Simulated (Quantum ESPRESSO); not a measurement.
Density of states of C (P6_3/mmc, 12 atoms in the cell).

```yaml
crystal:
  lattice:
    - [2.51256, 0.00000, 0.00000]
    - [-1.25628, 2.17594, 0.00000]
    - [0.00000, 0.00000, 12.39244]
  atoms:
    - { symbol: C, position: [0.66667, 0.33333, 0.35494] }
    - { symbol: C, position: [0.33333, 0.66667, 0.64506] }
    - { symbol: C, position: [0.33333, 0.66667, 0.85494] }
    - { symbol: C, position: [0.66667, 0.33333, 0.14506] }
    - { symbol: C, position: [0.66667, 0.33333, 0.02076] }
    - { symbol: C, position: [0.33333, 0.66667, 0.97924] }
    - { symbol: C, position: [0.33333, 0.66667, 0.52076] }
    - { symbol: C, position: [0.66667, 0.33333, 0.47924] }
    - { symbol: C, position: [0.00000, 0.00000, 0.68685] }
    - { symbol: C, position: [0.00000, 0.00000, 0.31315] }
    - { symbol: C, position: [0.00000, 0.00000, 0.18685] }
    - { symbol: C, position: [0.00000, 0.00000, 0.81315] }
```

Computed with LDA (PZ), GBRV 1.5 ultrasoft (LDA) pseudopotentials (plane waves; Quantum ESPRESSO 7.5).

SCF settings: ecutwfc = 40 Ry; ecutrho = 200 Ry; occupations = smearing; smearing = gauss; degauss = 0.00147 Ry; potentials = {C: c_lda_v1.2.uspp.F.UPF}; K_POINTS = automatic 12 12 3 0 0 0; conv_thr = 1e-10 Ry; mixing_beta = 0.4. Keys of the DOS step: nscf.calculation = nscf; nscf.verbosity = high; nscf.occupations = tetrahedra_opt; nscf.nbnd = 36; nscf.startingwfc = random; nscf.diago_thr_init = 1e-06; nscf.diagonalization = cg; nscf.K_POINTS = automatic 24 24 6 0 0 0; dos.x.fildos = dos.dat; dos.x.Emin = -15 eV; dos.x.Emax = 30 eV; dos.x.DeltaE = 0.1 eV.

The starting cell comes from a database of computed structures (which also holds hypothetical and non-ambient phases and stackings), without a prior relaxation at this level.

Total DOS (both spins), as means of the tabulated values in each energy bin; the zero is the program's Fermi level, which here lies inside the gap, close to the conduction band, and the curve is cut to this window:

```csv
E (eV),states/eV/cell
-7.75,4.53
-7.25,3.78
-6.75,2.62
-6.25,1.88
-5.75,1.36
-5.25,0.95
-4.75,0.59
-4.25,0.19
-3.75,0.00
-3.25,0.00
-2.75,0.00
-2.25,0.00
-1.75,0.00
-1.25,0.00
-0.75,0.00
-0.25,0.00
0.25,0.19
0.75,1.22
1.25,2.81
1.75,3.80
2.25,3.62
2.75,4.29
3.25,3.99
```

The gap on the 24 × 24 × 6 mesh of the DOS step is 4.41 eV.
